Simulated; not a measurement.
Base system: HgSe in the zinc blende structure (space group F-43m, No. 216).

```
HgSe
1.0
    0.00000     3.09174     3.09174
    3.09174     0.00000     3.09174
    3.09174     3.09174     0.00000
Se Hg
1 1
Direct
  0.25000   0.25000   0.25000
  0.00000   0.00000   0.00000
```

Cartesian axes are those of the cell as printed.

Method: plane-wave PAW DFT at the r2SCAN level (unnamed code 500 eV), no spin-orbit coupling.

Base values:

- Pressure = 0.0 GPa

The change: a pure shear with ε_xz = ε_zx = 0.0093; the atoms relax in the strained cell.

Estimate the effect on the valley order.

The valley order (the lowest conduction-band minima on the path, energy above the VBM, named in the base's zone) amounts to Γ 0.02 eV; L along [11-1] 1.32 eV; L along [1-11] 1.47 eV.

Estimate the effect on the largest internal atomic displacement.

The largest internal atomic displacement amounts to 0.014 Å.

How does this affect the energy relative to the base?

The energy rises by 0.7 meV/atom.

Estimate the effect on the pressure.

The pressure (mean of the normal stresses, compression positive) is still 0.0 GPa.

Spin-orbit coupling, missing from the scalar runs, can matter with Hg. No phonon test of stability was made. The final runs are not spin-polarised.
